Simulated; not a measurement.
Start of a relaxation of NiGe (0 0 1) on Si0.875Ge0.125, ordered (0 0 1), B on 4 of 4 substrate sites at each interface (film strained to the substrate, started from cuts of the bulks and a machine-learned relaxation; slabs Ge4Si32B8 and Ni18Ge24, which can lie off the formulas), prepared with a machine-learned potential:

```xyz
86
Lattice="5.5003 0.0000 0.0010 5.5003 11.0007 0.0761 0.0054 3.8630 24.7098" Properties=species:S:1:pos:R:3 pbc="T T T"
Ge     5.4069    11.0828     4.4190
Ge     5.3913     5.5889     4.3537
Si     2.6555     2.8480     4.3636
Si     8.1407     8.3256     4.4233
B      4.0510     1.4202     0.9532
B      3.9731     7.0392     0.6893
B      6.6120     4.3772     0.7199
B      6.7369     9.8237     0.9890
Si     8.1610    11.1131     1.6769
Si     2.5943     5.6509     1.5282
Si     5.3939     2.8869     1.6114
Si     5.3687     8.3744     1.6116
Si     1.3042     1.5196     2.9495
Si     6.7866     7.0265     2.9741
Si     3.9492     4.2307     2.9286
Si     9.4863     9.6770     3.0305
Ge     5.3943    11.0436     9.9345
Ge     5.4082     5.5112     9.9058
Si     2.6367     2.7724     9.8967
Si     8.1586     8.2727     9.9131
Si     4.0169     1.4650     5.7438
Si     4.0104     6.9540     5.7831
Si     6.7879     4.1867     5.7538
Si     6.7930     9.6810     5.8121
Si     8.1566    11.0615     7.1808
Si     2.6535     5.5485     7.1407
Si     5.4066     2.8108     7.1181
Si     5.4066     8.2998     7.1633
Si     1.2911     1.4392     8.4780
Si     6.7964     6.9247     8.5191
Si     4.0081     4.1406     8.5060
Si     9.5136     9.6513     8.5333
Si     9.4771    12.3917    11.3679
Si     3.9955     6.8877    11.3241
Si     1.2555     4.0790    11.3251
Si     6.7954     9.6350    11.3060
Si     8.1254    10.9834    12.7349
Si     2.6405     5.4631    12.6564
Si     5.3497     2.7110    12.7329
Si     5.4105     8.2524    12.6564
B      6.7214    12.3161    13.6487
B      6.7674     6.9077    13.3071
B      3.8706     3.9917    13.5478
B      4.0001     9.5478    13.3720
Ni     3.7089     6.2425    16.6077
Ni     3.8314    10.3796    16.8053
Ni     9.3562    13.0419    16.6211
Ni     6.2624     5.4234    16.8411
Ni     6.5339     9.7838    16.6489
Ni     6.4982    13.8071    16.6502
Ge     5.0070     6.1247    18.7158
Ge     5.1721     9.8413    18.6547
Ge    10.6401    13.4206    18.5963
Ge     2.7600     8.2414    17.6541
Ge     7.5358    11.7753    17.5585
Ge     2.7429     4.1884    17.4981
Ge     5.4883     7.7395    16.2649
Ge     5.6488    11.6775    15.4007
Ge     4.7012     4.2101    15.4829
Ge     1.9398     6.2914    15.0623
Ge     8.4053     9.2798    14.9841
Ge     2.5163     2.5975    14.5919
Ni     3.5126     6.8059    22.1350
Ni     3.7491     9.4231    22.3979
Ni     9.2830    13.4461    22.4090
Ni     3.7940     7.9851    19.8025
Ni     9.2134    11.6216    19.2669
Ni     3.7843     4.2195    19.6985
Ni     6.5337     8.0103    19.2782
Ni     6.4649    11.6151    19.7908
Ni     1.0402     4.2469    19.1739
Ni     6.4616     5.9882    22.3695
Ni     6.6096    10.1890    22.4348
Ni     6.5797    12.8566    22.2570
Ge     4.7020     5.9365    23.9113
Ge     5.2738     9.6253    24.3843
Ge    11.1480    13.9533    24.0871
Ge     1.9510     8.0148    23.4958
Ge     8.3997    11.5487    23.6545
Ge     2.7422     4.4932    22.7107
Ge     5.4960     8.0426    21.4780
Ge     4.7886    11.4575    21.4976
Ge     5.5112     3.9887    21.3249
Ge     2.2536     6.1060    20.2582
Ge     7.8917     9.8125    20.4565
Ge     7.9193    13.3960    20.4050
```

The numbers are results of PBE (plane waves to 420 eV, PAW), not measurements. Scalar-relativistic, without spin–orbit coupling; the runs are not spin-polarised. Its k-point mesh 5×3×1, Fermi–Dirac width 0.05 eV.

Held fixed: cell quantities a, b, gamma; free forces relaxed under 0.04 eV/Å.

What does it relax into, and how much energy is released?

The energy falls by 7.637 eV, and the end has space group P1.

```xyz
86
Lattice="5.5003 0.0000 0.0001 5.5003 10.9845 0.6019 0.0016 5.0416 24.5264" Properties=species:S:1:pos:R:3 pbc="T T T"
Ge     5.1166    11.5094     4.7497
Ge     5.1310     6.0443     4.6192
Si     2.3932     3.2770     4.5054
Si     7.8387     8.8324     4.6314
B      3.8159     2.4686     0.6502
B      3.6989     7.1459     0.9695
B      6.6666     4.8052     0.6891
B      6.9596    11.3837     0.4252
Si     8.0335    12.0214     2.0231
Si     2.2993     6.0189     1.8859
Si     5.2212     3.5798     1.6792
Si     4.7881     8.5512     1.9175
Si     1.0693     2.0787     2.9797
Si     6.4716     7.4734     3.2351
Si     3.7380     4.6998     3.2163
Si     9.1749    10.2477     3.2375
Ge     5.0934    11.1823    10.4352
Ge     5.1425     5.7519     9.9602
Si     2.3782     2.9864     9.8209
Si     7.8672     8.5041    10.2930
Si     3.7470     1.7874     5.7193
Si     3.7028     7.4054     5.9984
Si     6.5215     4.5785     5.9313
Si     6.4907    10.0785     6.1344
Si     7.8575    11.3439     7.6100
Si     2.3762     5.9389     7.3109
Si     5.1256     3.0943     7.1427
Si     5.1050     8.6689     7.4456
Si     0.9843     1.6560     8.4520
Si     6.5266     7.2731     8.7384
Si     3.7398     4.4247     8.5220
Si     9.2108     9.9043     8.9222
Si     9.1828    12.5885    11.8139
Si     3.7790     6.9955    11.4802
Si     1.0294     4.2858    11.2361
Si     6.4770     9.7277    11.8191
Si     7.5388    11.4637    13.1366
Si     2.4683     5.4519    12.7731
Si     5.0458     3.0139    12.5686
Si     5.2821     7.9936    13.0329
B      6.4404    12.8625    14.0867
B      6.5636     6.5601    13.8039
B      3.9201     4.2370    13.7622
B      4.2127     8.6376    14.6335
Ni     4.1182     7.1660    16.5040
Ni     3.9845    11.2162    17.0565
Ni     9.4908    14.1772    16.6429
Ni     6.6344     6.5003    16.5819
Ni     6.9369    10.5549    16.9751
Ni     6.7016    14.7308    17.1151
Ge     5.3255     7.1023    18.6293
Ge     5.4860    10.7058    18.8714
Ge    10.5745    14.3677    18.8441
Ge     3.1267     8.9752    17.8147
Ge     7.8361    12.6995    17.8054
Ge     3.0472     5.1760    17.2567
Ge     5.7646     8.8307    16.0627
Ge     5.6406    12.4776    15.9843
Ge     5.2146     5.2762    15.0913
Ge     2.5092     7.5224    14.8911
Ge     8.5931    10.3831    15.0175
Ge     2.2358     3.1835    14.4302
Ni     3.8865     7.5718    22.3957
Ni     3.9508    10.3262    22.4647
Ni     9.6853    14.5055    22.6087
Ni     4.0379     8.9851    20.0785
Ni     9.4402    12.2924    19.6503
Ni     4.0805     5.2279    19.5643
Ni     6.8309     8.8475    19.4156
Ni     6.6887    12.7685    19.9333
Ni     1.2875     5.0934    18.9001
Ni     6.8708     6.9125    22.4754
Ni     6.7445    10.8814    22.9390
Ni     6.7348    13.8440    22.5295
Ge     5.2623     6.5558    24.0871
Ge     4.9853    10.8856    24.5442
Ge    11.3389    14.6817    24.5647
Ge     2.4692     8.7966    23.8935
Ge     8.3899    12.5850    23.6053
Ge     3.0126     5.2452    22.9189
Ge     5.7984     8.9011    21.7220
Ge     5.0863    12.3600    21.7791
Ge     5.8761     5.1023    21.1659
Ge     2.5748     6.9741    20.3494
Ge     7.8235    10.6929    20.7376
Ge     8.2329    14.3575    20.7127
```
